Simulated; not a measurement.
One thermal frame of KZnF3 (cubic perovskite), cell K8Zn8F24, started from the crystal [in the run: it stayed crystalline; mean temperature 997 K (target 1050 K); density 3.32 g/cm³, volume +22 % from the start crystal's; mean pressure -0.8 GPa against a target of 0], 1050 K, computed (plane waves, PAW) at several levels on the same positions and k-sampling (Γ only); no spin polarisation or spin-orbit coupling.

The frame comes from MD with PBE. The base level is PBE (cutoff 420 eV), whose static pressure on this k-sampling is -0.2 GPa. On the run's last frame a denser k-mesh moved the forces by 0.008 eV/Å rms, the static pressure by 0.02 GPa and the free energy by -1 meV/atom, which is about how far such values are converged. That check is the base level's. Differences between levels on one k-sampling err less than the absolute values. Cutoffs of the other levels: 500 eV for r2SCAN, the files' default (420 eV for most) otherwise. Volume per atom 16.17 Å³.

```json
[
 {"level": "PBE", "static pressure less the base's (GPa)": "0", "rms force change from the base (eV/Å)": "0", "gap at the supercell's Γ (eV)": "3.31", "cost": "(base)"},
 {"level": "r2SCAN", "static pressure less the base's (GPa)": "?", "rms force change from the base (eV/Å)": "?", "gap at the supercell's Γ (eV)": "?", "cost": "(not compared)"}
]
```

Fill in the missing entries.


- r2SCAN, static pressure less the base's (GPa): -3.4
- r2SCAN, rms force change from the base (eV/Å): 0.08
- r2SCAN, gap at the supercell's Γ (eV): 3.91

The program is a code for electronic structure.
